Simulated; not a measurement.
# Unnamed-code run on LuAlSi (Cmcm, 6 atoms in the cell): self-consistent single point

Method of the run: PBEsol, PAW files made with PBE (plane waves; the unnamed code).

Input as run:

Unnamed-code input:
```yaml
crystal:
  lattice:
    - [1.955314, -4.970239, 0.000000]
    - [1.955314, 4.970239, 0.000000]
    - [0.000000, 0.000000, 5.536926]
  atoms:
    - { symbol: Lu, position_ang: [1.955314, -1.942469, 4.152694] }
    - { symbol: Lu, position_ang: [1.955314, 1.942469, 1.384232] }
    - { symbol: Al, position_ang: [0.000000, 0.000000, 2.768463] }
    - { symbol: Al, position_ang: [0.000000, 0.000000, 0.000000] }
    - { symbol: Si, position_ang: [1.955314, 1.005479, 4.152694] }
    - { symbol: Si, position_ang: [1.955314, -1.005479, 1.384232] }
kpoints:
  mp_grid:
    grid: [7, 7, 5]
hamiltonian:
  xc: pbesol
  pseudopotentials:
    paw: { folder: ./paw }
    kind: paw
scf:
  occupations:
    method: fermi_dirac
    width: 0.0073 Ry
output:
  forces: true
  eigenvalues: true
  stress: true
```

The program printed (abridged):

```
WARN basis.ecutwfc = 420 eV, the default
WARN dft: RAYON_NUM_THREADS=1 ignored (pool sized by the plan → 1); use --threads N
Pseudopotentials: kind: paw
Pseudopotential: Lu, paw, valence charge 25
Pseudopotential: Al, paw, valence charge 3
Pseudopotential: Si, paw, valence charge 4
Crystal: 6 atoms, lattice volume = 107.620 Å³
Basis set: ecut = 420 eV, 2081 PW (Γ), exchange–correlation on 72×72×80 points (8 copies of the dense FFT grid, shifted against one another)
Bands: 39, of which v1, the nominal top of the filled ones, is band 32 counted from 1 (31 counted from 0)
Symmetry: 8 space group operations
Space group: Cmcm (ITA 63), of the structure as read, at distance tolerance 4.8e-5 Å
k-points: 48 of 245
PAW frozen core: Lu, regenerated for the run's functional, and the local potential with it
PAW frozen core: Al, regenerated for the run's functional, and the local potential with it
PAW frozen core: Si, regenerated for the run's functional, and the local potential with it
Initial density: superposition of atomic densities (chi_scale 0.1, normalization cell, long waves kept (reshape's long-wave potential 0.00 eV rms))
Initial wavefunctions: pseudopotential atomic-orbital guess
Eigensolver: davidson
Functional: x = pbesol(κ = 0.804, μ = 0.12345679012345678), c = pbesol(β = 0.046)
SCF iter   1: F=—  HF=-31520.361568 eV  |F-HF|=—  |Δ(HF+E_count)|=         —  Δρ=2.50e-2  dr2=6.72e-1  ethr=3.10e-3  ⟨swp⟩=10.1  Hψ=10254  notcnv=0  defer=1
all-band conjugate gradients solve this SCF's bands
preconditioner: auto → Kerker (q_TF=auto, 2.502 Å⁻¹)
SCF iter   2: F=—  HF=-31520.223104 eV  |F-HF|=—  |Δ(HF+E_count)|=   1.38e-1  Δρ=1.62e-2  dr2=3.11e-1  ethr=1.05e-3  ⟨swp⟩=3.1  Hψ=4388  notcnv=0  defer=1
SCF iter   3: F=—  HF=-31520.222225 eV  |F-HF|=—  |Δ(HF+E_count)|=   8.79e-4  Δρ=9.48e-3  dr2=7.78e-2  ethr=4.87e-4  ⟨swp⟩=5.0  Hψ=4962  notcnv=0  defer=1
SCF iter   4: F=—  HF=-31520.102341 eV  |F-HF|=—  |Δ(HF+E_count)|=   1.20e-1  Δρ=2.80e-3  dr2=5.10e-3  ethr=1.22e-4  ⟨swp⟩=3.0  Hψ=5473  notcnv=0  defer=1
SCF iter   5: F=—  HF=-31520.100077 eV  |F-HF|=—  |Δ(HF+E_count)|=   2.26e-3  Δρ=5.96e-4  dr2=3.00e-4  ethr=7.97e-6  ⟨swp⟩=2.0  Hψ=3354  notcnv=0  defer=1
SCF iter   6: F=—  HF=-31520.100009 eV  |F-HF|=—  |Δ(HF+E_count)|=   6.77e-5  Δρ=3.34e-4  dr2=7.49e-5  ethr=4.69e-7  ⟨swp⟩=3.2  Hψ=4538  notcnv=0  defer=1
SCF iter   7: F=—  HF=-31520.100041 eV  |F-HF|=—  |Δ(HF+E_count)|=   3.11e-5  Δρ=1.08e-4  dr2=1.15e-5  ethr=1.17e-7  ⟨swp⟩=2.8  Hψ=3032  notcnv=0  defer=1
SCF iter   8: F=—  HF=-31520.100038 eV  |F-HF|=—  |Δ(HF+E_count)|=   2.14e-6  Δρ=1.60e-5  dr2=2.47e-7  ethr=1.80e-8  ⟨swp⟩=2.6  Hψ=3461  notcnv=0  defer=1
SCF iter   9: F=-31520.100038 eV  HF=-31520.100038 eV  |F-HF|=4.69e-9  |Δ(HF+E_count)|=   1.48e-7  Δρ=4.77e-6  dr2=1.61e-8  ethr=1.56e-10  ⟨swp⟩=11.5  Hψ=14239  notcnv=0
SCF 1 converged in 9 iterations: F = -31520.100038 eV  dr2 = 1.61e-8
SCF converged after 9 iterations
Free energy (F): -31520.100038 eV
Harris-Foulkes:  -31520.100038 eV  (|F-HF|=4.69e-9)
Internal energy: -31520.038612 eV  (E = F + TS)
E sigma→0 (E₀):  -31520.069325 eV
Entropy (-TS):   -0.061427 eV (-10.238 meV/atom)
Fermi energy:    12.625736 eV
--- Per-component energies (eV) ---
  E_band       = 51.181153
  E_kinetic    = 975.822344
  E_local      = -15578.066688  (includes V_loc(G=0)·N_el)
  E_nonlocal   = 1432.362525
  E_hartree    = 6672.875602
  E_xc         = -605.754632
  E_vxc        = -667.014469  (∫ρ·V_xc dr)
  E_paw        = -16508.716161  (= ΣΔE_a)
  E_vpaw       = 542.334230  (= ΣTr[D̂ρ^β])
  E_aug_tail   = 0.000034  (compensation charges beyond the density's cutoff)
  E_ewald      = -7911.046806
  E_core_change = 2.485169  (= ΣΔE_core)
  E_smearing   = -0.061427  (= −TS)
  E_closure    = -0.000000  (closes the sum)
  Σ components = -31520.100038   (vs F -31520.100038, Δ=0.00e0)
--- Forces (eV/Å), atoms counted from 1 ---
  atom   1  Lu     0.00000000    -0.04618347     0.00000000
  atom   2  Lu     0.00000000     0.04618347     0.00000000
  atom   3  Al     0.00000000     0.00000000     0.00000000
  atom   4  Al     0.00000000     0.00000000     0.00000000
  atom   5  Si     0.00000000     0.11037815     0.00000000
  atom   6  Si     0.00000000    -0.11037815     0.00000000
  max |Σ_I F_I| component: 0.00e0 eV/Å
--- Stress (GPa, compression-positive) ---
        1.347979       0.000000       0.000000
        0.000000      -0.490351       0.000000
        0.000000       0.000000       1.054876
  P = ⅓ Tr σ = 0.6375 GPa (6.375 kbar)
  The stress holds the Pulay correction. Without it, at fixed plane waves, as pw.x and ABINIT print it: P = 0.5971 GPa
--- Band table (eV; the first three rows and the last of 48) ---
  k-point 0: bands = ["-43.2013", "-43.1876", "-14.0166", "-13.9584", "-13.9582", "-13.8942", "-13.7970", "-13.7730", "1.3825", "4.3519", "7.1258", "7.8798", "7.9374", "7.9414", "7.9563", "7.9599", "7.9612", "7.9659", "7.9681", "7.9737", "7.9761", [...]
  k-point 1: bands = ["-43.2000", "-43.1889", "-14.0138", "-13.9645", "-13.9391", "-13.8850", "-13.8064", "-13.7913", "1.5808", "3.8812", "7.3986", "7.8742", "7.9402", "7.9456", "7.9539", "7.9555", "7.9583", "7.9697", "7.9717", "7.9749", "7.9766", [...]
  k-point 2: bands = ["-43.1966", "-43.1924", "-14.0008", "-13.9810", "-13.8931", "-13.8608", "-13.8376", "-13.8308", "2.1448", "2.9792", "7.7457", "7.8510", "7.9384", "7.9412", "7.9495", "7.9509", "7.9673", "7.9743", "7.9764", "7.9768", "7.9786", [...]
  k-point 47: bands = ["-43.1965", "-43.1924", "-14.0156", "-13.9918", "-13.8882", "-13.8616", "-13.8326", "-13.8311", "2.8181", "3.4745", "6.1955", "7.0003", "7.9267", "7.9336", "7.9348", "7.9350", "7.9503", "7.9639", "7.9687", "7.9727", "7.9763", [...]
```

The run converged in 9 iterations.

The starting cell comes from a database of computed structures (which also holds hypothetical and non-ambient phases and stackings), without a prior relaxation at this level. Its lattice was rescaled by a random factor within 2.5 % of one. Spin-orbit coupling is off. The unnamed code's pressure includes its estimate of the finite-basis (Pulay) stress.
